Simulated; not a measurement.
Consider the energy of cell A over Al2O3 (corundum) and H (atom). Reaction: 24 Al2O3 (corundum) + H (atom) → cell A. The sign is products less reactants. The value is per atom of the right-hand side.

Cell A: a cell of composition Al48HO72, 3.85 g/cm³, strained in plane, with a, b and their angle held at those of Al2O3 (corundum, R-3c); spin state with PBE: no moments, k-point mesh 3×3×2. The cell has an odd number of electrons but was started only from zero moments, at both levels; a spin-polarised state may lie lower.
```
CELL_PARAMETERS angstrom
      9.61603     0.00000    -0.00794
     -4.80801     8.32772     0.01324
     -0.01084     0.01461    13.18594
ATOMIC_POSITIONS crystal
  Al 0.99984 0.99918 0.14720
  Al 0.33309 0.16576 0.18510
  Al 0.16604 0.33309 0.01911
  Al 0.16583 0.33223 0.31388
  Al 0.32436 0.15016 0.47583
  Al 0.16739 0.33349 0.51981
  Al 0.99770 0.99801 0.35022
  Al 0.99823 0.99903 0.64815
  Al 0.16615 0.33380 0.81521
  Al 0.99938 0.99994 0.85269
  Al 0.32563 0.16288 0.68878
  Al 0.33265 0.16601 0.98152
  O  0.34654 0.99904 0.25026
  O  0.48613 0.16602 0.08334
  O  0.99983 0.34594 0.24989
  O  0.33280 0.31909 0.08321
  O  0.15340 0.15232 0.25042
  O  0.18004 0.01308 0.08328
  O  0.18324 0.16649 0.58349
  O  0.32569 0.33205 0.41972
  O  0.33383 0.01613 0.58203
  O  0.16836 0.48487 0.41703
  O  0.49854 0.33958 0.57799
  O  0.01611 0.17939 0.41679
  O  0.01325 0.33328 0.91675
  O  0.15024 0.99781 0.75085
  O  0.16641 0.18027 0.91650
  O  0.00040 0.15348 0.74973
  O  0.31916 0.48663 0.91758
  O  0.34806 0.34846 0.75030
  Al 0.99971 0.49929 0.14748
  Al 0.33329 0.66596 0.18536
  Al 0.16638 0.83308 0.01913
  Al 0.16568 0.83095 0.31357
  Al 0.33482 0.66622 0.48131
  Al 0.16478 0.82839 0.51876
  Al 0.00135 0.49925 0.35142
  Al 0.00024 0.49934 0.64888
  Al 0.16590 0.83252 0.81586
  Al 0.99959 0.50005 0.85263
  Al 0.33176 0.66921 0.68599
  Al 0.33312 0.66720 0.98174
  O  0.34688 0.49875 0.25027
  O  0.48613 0.66649 0.08345
  O  0.99926 0.84551 0.24931
  O  0.33295 0.81931 0.08350
  O  0.15313 0.65176 0.25012
  O  0.17999 0.51326 0.08360
  O  0.18053 0.66567 0.58395
  O  0.31955 0.83240 0.41699
  O  0.33552 0.51418 0.58476
  O  0.16125 0.97934 0.41478
  O  0.48659 0.82050 0.58350
  O  0.01335 0.67764 0.41681
  O  0.01322 0.83319 0.91705
  O  0.15311 0.50075 0.75053
  O  0.16654 0.68041 0.91684
  O  0.00030 0.65337 0.75033
  O  0.31956 0.98677 0.91633
  O  0.34662 0.84936 0.74975
  Al 0.49977 0.99936 0.14765
  Al 0.83328 0.16596 0.18484
  Al 0.66641 0.33285 0.01880
  Al 0.66685 0.33237 0.31202
  Al 0.83552 0.16435 0.48097
  Al 0.67839 0.33473 0.51446
  Al 0.50028 0.99853 0.35154
  Al 0.50072 0.00175 0.64749
  Al 0.66671 0.33432 0.81462
  Al 0.49959 0.00030 0.85228
  Al 0.83368 0.16746 0.68567
  Al 0.83287 0.16674 0.98113
  O  0.84677 0.99932 0.24988
  O  0.98608 0.16610 0.08335
  O  0.50030 0.34651 0.24929
  O  0.83315 0.31921 0.08309
  O  0.65309 0.15204 0.24966
  O  0.68014 0.01334 0.08330
  O  0.68134 0.16756 0.58285
  O  0.82175 0.33147 0.41567
  O  0.83363 0.01370 0.58299
  O  0.66918 0.48673 0.41547
  O  0.98710 0.31953 0.58351
  O  0.51402 0.17938 0.41693
  O  0.51339 0.33304 0.91724
  O  0.65270 0.00153 0.74995
  O  0.66613 0.18048 0.91605
  O  0.49969 0.15727 0.74690
  O  0.81952 0.48652 0.91668
  O  0.84684 0.34745 0.74991
  Al 0.49976 0.49922 0.14655
  Al 0.83323 0.66603 0.18488
  Al 0.66656 0.83346 0.01934
  Al 0.66645 0.83270 0.31435
  Al 0.83420 0.66732 0.48119
  Al 0.66660 0.83333 0.51854
  Al 0.50206 0.50122 0.34881
  Al 0.50398 0.51346 0.65798
  Al 0.66750 0.83587 0.81588
  Al 0.50000 0.50050 0.85689
  Al 0.83526 0.66808 0.68579
  Al 0.83361 0.66662 0.98154
  O  0.84742 0.49929 0.24937
  O  0.98635 0.66625 0.08325
  O  0.49982 0.84612 0.25001
  O  0.83324 0.81952 0.08330
  O  0.65316 0.65289 0.24941
  O  0.68033 0.51331 0.08309
  O  0.68138 0.66897 0.58488
  O  0.81956 0.83260 0.41650
  O  0.83537 0.51428 0.58299
  O  0.66735 0.98578 0.41650
  O  0.98707 0.81980 0.58339
  O  0.51414 0.67937 0.41652
  O  0.51350 0.83415 0.91709
  O  0.65395 0.50319 0.75137
  O  0.66690 0.68128 0.91773
  O  0.49888 0.65650 0.75266
  O  0.81956 0.98692 0.91668
  O  0.84632 0.84745 0.75031
  H  0.46947 0.38903 0.51935
```

Reference: Al2O3 (corundum, R-3c), 40 atoms in the cell, the relaxed perfect crystal repeated, atoms not moved again, k-point mesh 3×3×5 on the run's own vectors.

Reference: an isolated H atom (doublet) in a box of 11 × 11 × 12 Å.

All numbers come from an electronic-structure code, plane waves with PAW, its PAW set soft_1, cutoff 420 eV, 500 eV for r2SCAN. The structures are at rest with PBE, within the held lattices; other levels are single points on them. Neutral cells; Fermi-Dirac smearing of at most 0.05 eV in the solids, energies taken to zero width. The lattices are those relaxed with PBE or held as stated, so at other levels the solids can be strained, which adds to the spread. Larger cells are relaxed from a start prepared with the learned potential CHGNet, on a coarser mesh till forces fall under 0.03 eV/Å, which some starts already meet. A dispersion term (D3(BJ), or D4 for r2SCAN) was computed beside these levels and is taken off wherever the name lacks it. Space groups of crystals are read within 0.01 Å. Static lattices, no vibrational contributions. The structures are the rest points that the relaxations reached, not proven lowest. No correction for cell size.

**Question.** Give the value at the level r2SCAN.

**Answer.** 27 meV/atom, for 24 Al2O3 (corundum) + H (atom) → cell A.

**Question.** List the value at the remaining levels and say how far they part.

**Answer.** 
```csv
Functional,value (meV/atom),less r2SCAN
PBE,21,-6
```

The difference looks small because the energy of taking up a single H atom is spread over all atoms of the cell; per H atom it is far larger.
